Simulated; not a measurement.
**zinc-blende CdTe: the defect Cl_Te**

Computed with PBE, PAW (plane waves to 420 eV). Cell: 64 sites, 2×2×2 repeats of a cell of 8 atoms; final energies on a 2×2×2 shifted mesh. Site at the start: the Te site. Finite-size correction: monopole term and site-potential alignment. Dielectric constants: PBE linear response of the host. Host gap at this level: 0.58 eV. These values are not converged in cell size to better than tenths of an eV. The semilocal functional narrows the gap, so deep levels can fall outside it. Spin–orbit coupling is left out, which matters for these heavy elements. Each state is the lowest found from its start.

Charges with a result: +1, 0, −1. Others weren't obtained, and one of them could lie lower, also by skipping a charge.

```json
[
 {"charge": "+1", "moment (μB)": "not spin-polarised", "largest move off a lattice site (Å)": "0.12", "image correction with alignment (eV)": "0.01"},
 {"charge": "0*", "moment (μB)": "quenched", "largest move off a lattice site (Å)": "0.07", "image correction with alignment (eV)": "–"},
 {"charge": "−1*", "moment (μB)": "not spin-polarised", "largest move off a lattice site (Å)": "0.04", "image correction with alignment (eV)": "–"}
]
```

* At this level the carrier isn't localised at the defect: at charge 0 electrons occupy the conduction band; at charge −1 electrons occupy the conduction band. Such a state is shallow or no state of the defect, and this cell gives it no level.

Starting moments that weren't kept: charge 0 began with 1 μB and ended with 0.0.

No other site or start that was run ended lower by more than 0.1 eV.
